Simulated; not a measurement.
Step by step: energy of one form of SiO2 over another

Subject: the energy of one form of SiO2 over another. The value is E(A) − E(B), in meV per atom.

A: SiO2 (Pbcn), 12 atoms in the cell.
```yaml
crystal:
  lattice:
    - [-4.11406, 0.00000, 0.00000]
    - [0.00000, 0.00000, -4.52551]
    - [0.00000, -5.08087, 0.00000]
  atoms:
    - { symbol: Si, position: [0.50000, 0.25000, 0.65190] }
    - { symbol: Si, position: [0.50000, 0.75000, 0.34810] }
    - { symbol: Si, position: [0.00000, 0.75000, 0.84810] }
    - { symbol: Si, position: [0.00000, 0.25000, 0.15190] }
    - { symbol: O, position: [0.73092, 0.42011, 0.38239] }
    - { symbol: O, position: [0.26908, 0.57989, 0.61761] }
    - { symbol: O, position: [0.76908, 0.92011, 0.11761] }
    - { symbol: O, position: [0.23092, 0.07989, 0.88239] }
    - { symbol: O, position: [0.23092, 0.57989, 0.11761] }
    - { symbol: O, position: [0.76908, 0.42011, 0.88239] }
    - { symbol: O, position: [0.26908, 0.07989, 0.38239] }
    - { symbol: O, position: [0.73092, 0.92011, 0.61761] }
```

B: SiO2 (quartz, P3₁21), 9 atoms in the cell. Conventional cell: a = b = 5.0172 Å, c = 5.5065 Å, α = β = 90.00°, γ = 120.00°.

Method: PAW, neutral cells at 0 K with nuclei at rest, on structures from PBE. The program runs with its PAW set soft_1. Other levels take these structures. The lattices are those relaxed with PBE, so at other levels the solids can be strained, which adds to the spread. A dispersion term (D3(BJ), or D4 for r2SCAN) was computed beside these levels and is taken off wherever the name lacks it. No phonons were computed, so the higher form may be unstable once its symmetry is let go.

Total energies of the cells in eV, at zero smearing width. They compare only within one column; the weights balance every element.

| cell | atoms | weight | PBE | PBEsol |
|---|---|---|---|---|
| A: SiO2 (Pbcn) | 12 | +1 | -7093.38953 | -6985.01481 |
| B: SiO2 (quartz) | 9 | −4/3 | -5322.26525 | -5239.85526 |

PBE: (-7093.38953) − 4/3 × (-5322.26525) = 2.964 eV; dividing by 12 atoms gives 247 meV/atom.

PBEsol: (-6985.01481) − 4/3 × (-5239.85526) = 1.459 eV; dividing by 12 atoms gives 122 meV/atom.

What follows from the PBE value: Against the thermal energy at 300 K, k_BT = 25.9 meV, the difference of 247.0 meV per atom is 9.5 k_BT. To turn the order at 1000 K, where k_BT = 86.2 meV, the higher one would need 2.9 k_B per atom more entropy.
